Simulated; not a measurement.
The parent structure is InP in the zinc blende structure (space group F-43m, No. 216; a = 5.960 Å). Axes: x, y, z lie along the cube axes.

(Cell as relaxed with PBE.)

Levels (PAW, earlier PAW set): PBE (420 eV, without spin-orbit coupling); r2SCAN (500 eV, spin-orbit coupling left out).

Each level relaxes its own structure.

| base | PBE | r2SCAN |
|---|---|---|
| volume per atom | 26.46 Å³ | 25.77 Å³ |
| lattice parameter a | 5.960 Å | 5.907 Å |
| band gap | 0.44 eV | 1.02 eV |

Modification: uniaxial stress, 5 GPa compression along z; all other stress components relax to zero.

| quantity | PBE | r2SCAN |
|---|---|---|
| energy relative to the base (free energy F) | +65 meV/atom | ? |
| valence-band top at Γ (three highest levels, from the VBM) | 0.00, -0.65, -0.65 eV | ? |
| volume per atom | 25.44 Å³ | ? |

**Question.** Predict the r2SCAN column.

**Answer.** 
- energy relative to the base (free energy F), r2SCAN: +55 meV/atom
- valence-band top at Γ (three highest levels, from the VBM), r2SCAN: 0.00, -0.63, -0.63 eV
- volume per atom, r2SCAN: 24.92 Å³

PBE's energy relative to the base lies 9.6 meV/atom above r2SCAN's; PBE's volume per atom lies 0.52 Å³ above r2SCAN's (2.1 %). Neither level is exact; r2SCAN is the comparison here, not a measurement.

Load acts through the strain it causes; cell and atoms are relaxed under it. Stability under load was not tested beyond the relaxation. A zero or small gap of InP under uniaxial stress, 5 GPa compression along z can be the functional's error rather than a property of the material.
